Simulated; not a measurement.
In a bare Mo wire along [110], 9 atoms a period, spin-degenerate bands cross the Fermi level 5 times between Γ and the zone edge.

All values below come from PBE (plane waves to 420 eV, PAW). Mesh 1×1×14. No spin polarisation, so a magnetic state wasn't tested. Periodic along z alone, with about 11 Å of vacuum beside it. An idealised model, cut from the bulk lattice and then relaxed, with a period of 4.10 Å, shorter than in the bulk. It keeps the symmetry of its start and 9 atoms a period, so it need not be a minimum against all distortions. Values not marked SOC lack spin–orbit coupling.

Question: What are the conductance and the two-terminal resistance of a perfect, endless piece?

Answer: Each crossing on the half of the zone with k > 0 has a partner at −k, so it gives one mode in each direction. Counting spin there are 10 modes, each carrying e²/h = 38.74 μS. G = 10 × 38.74 = 387.4 μS and R = 1/G = 2.58 kΩ, whatever the length. Scattering by phonons, roughness and contacts can only raise R.
